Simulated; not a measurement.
Structure of molten W$_{16}$Si$_{12}$N$_{24}$ (periodic cell): The frame is taken from the liquid, at a set temperature of 3300 K (mean kinetic temperature of the stretch 3264 K), run with the CHGNet potential and a short-range wall. N atoms were pushed apart under 1.9 Å during the dynamics, to hinder bonds among them. The volume is set by the preparation, not predicted. It is a model cell: composition and starting density were chosen by hand, and all elements were melted together. Formal charges leave 72 electrons over. Levels lie close to the Fermi energy in this frame, and no moments were tried. The stretch lasted under a few ps.

```yaml
crystal:
  lattice:
    - [8.67155, 0.00000, 0.00000]
    - [0.00000, 8.67155, 0.00000]
    - [0.00000, 0.00000, 8.67155]
  atoms:
    - { symbol: W, position: [0.20780, 0.19571, 0.99958] }
    - { symbol: W, position: [0.64052, 0.71681, 0.34543] }
    - { symbol: W, position: [0.63878, 0.48740, 0.01257] }
    - { symbol: W, position: [0.25639, 0.63540, 0.14680] }
    - { symbol: W, position: [0.72256, 0.26684, 0.51320] }
    - { symbol: W, position: [0.34640, 0.74904, 0.45693] }
    - { symbol: W, position: [0.90631, 0.43325, 0.21874] }
    - { symbol: W, position: [0.40820, 0.91305, 0.99847] }
    - { symbol: W, position: [0.82113, 0.73424, 0.93477] }
    - { symbol: W, position: [0.44191, 0.38866, 0.49342] }
    - { symbol: W, position: [0.94613, 0.59091, 0.49889] }
    - { symbol: W, position: [0.56847, 0.99091, 0.30444] }
    - { symbol: W, position: [0.39596, 0.29297, 0.77036] }
    - { symbol: W, position: [0.82891, 0.00707, 0.51733] }
    - { symbol: W, position: [0.04180, 0.14238, 0.74444] }
    - { symbol: W, position: [0.08853, 0.82858, 0.74569] }
    - { symbol: Si, position: [0.39124, 0.00506, 0.71486] }
    - { symbol: Si, position: [0.28040, 0.37439, 0.24123] }
    - { symbol: Si, position: [0.25835, 0.03524, 0.36592] }
    - { symbol: Si, position: [0.37589, 0.63207, 0.71115] }
    - { symbol: Si, position: [0.59463, 0.21720, 0.14871] }
    - { symbol: Si, position: [0.01185, 0.19080, 0.39789] }
    - { symbol: Si, position: [0.06850, 0.90281, 0.04314] }
    - { symbol: Si, position: [0.99241, 0.71937, 0.22077] }
    - { symbol: Si, position: [0.11235, 0.52298, 0.73640] }
    - { symbol: Si, position: [0.73400, 0.67882, 0.64094] }
    - { symbol: Si, position: [0.86889, 0.93859, 0.20483] }
    - { symbol: Si, position: [0.75348, 0.14510, 0.90682] }
    - { symbol: N, position: [0.40884, 0.99660, 0.52011] }
    - { symbol: N, position: [0.05984, 0.64731, 0.89850] }
    - { symbol: N, position: [0.01553, 0.36584, 0.50756] }
    - { symbol: N, position: [0.22751, 0.23000, 0.43961] }
    - { symbol: N, position: [0.29406, 0.51572, 0.38573] }
    - { symbol: N, position: [0.52136, 0.60076, 0.15342] }
    - { symbol: N, position: [0.79779, 0.55934, 0.81069] }
    - { symbol: N, position: [0.32248, 0.76664, 0.82678] }
    - { symbol: N, position: [0.63661, 0.51438, 0.52485] }
    - { symbol: N, position: [0.02073, 0.23555, 0.16076] }
    - { symbol: N, position: [0.06130, 0.99019, 0.45441] }
    - { symbol: N, position: [0.92585, 0.05468, 0.91277] }
    - { symbol: N, position: [0.88537, 0.83162, 0.69496] }
    - { symbol: N, position: [0.64459, 0.86867, 0.53189] }
    - { symbol: N, position: [0.64111, 0.93323, 0.09551] }
    - { symbol: N, position: [0.40133, 0.15826, 0.12936] }
    - { symbol: N, position: [0.54916, 0.09891, 0.80040] }
    - { symbol: N, position: [0.85102, 0.19150, 0.67709] }
    - { symbol: N, position: [0.79492, 0.64099, 0.18323] }
    - { symbol: N, position: [0.76197, 0.30800, 0.04905] }
    - { symbol: N, position: [0.12769, 0.35109, 0.81714] }
    - { symbol: N, position: [0.50656, 0.48319, 0.80681] }
    - { symbol: N, position: [0.33436, 0.82050, 0.23565] }
    - { symbol: N, position: [0.51733, 0.22221, 0.35802] }
```

The numbers are results of PBE, scalar-relativistic without spin-orbit coupling (plane waves to 420 eV, PAW), not measurements. Sampling: one k-point at (1/4, 1/4, 1/4); Fermi-Dirac width 0.1 eV; no spin polarisation. One k-point is coarse where levels lie close to the Fermi energy, as here: forces can move by some tenths of an eV/Å on a denser mesh.

### Question
What static pressure (without the ions' kinetic part) does the frame have on this sampling and cutoff?

### Answer
0.71 GPa

### Question
Which atoms bear the largest forces, and how large is the r.m.s. force component?

### Answer
W14 (5.43 eV/Å along [-0.02, -0.99, -0.10]), W5 (5.35 eV/Å along [0.25, 0.74, -0.63]), W15 (5.34 eV/Å along [1.00, 0.01, -0.08]), W3 (5.16 eV/Å along [-0.41, 0.71, -0.58]), N36 (5.06 eV/Å along [0.20, 0.73, 0.66]), N49 (4.98 eV/Å along [0.36, -0.89, 0.28]), N46 (4.82 eV/Å along [-0.96, 0.16, 0.22]), N29 (4.59 eV/Å along [-0.48, -0.60, -0.64]). The r.m.s. component is 1.86 eV/Å.
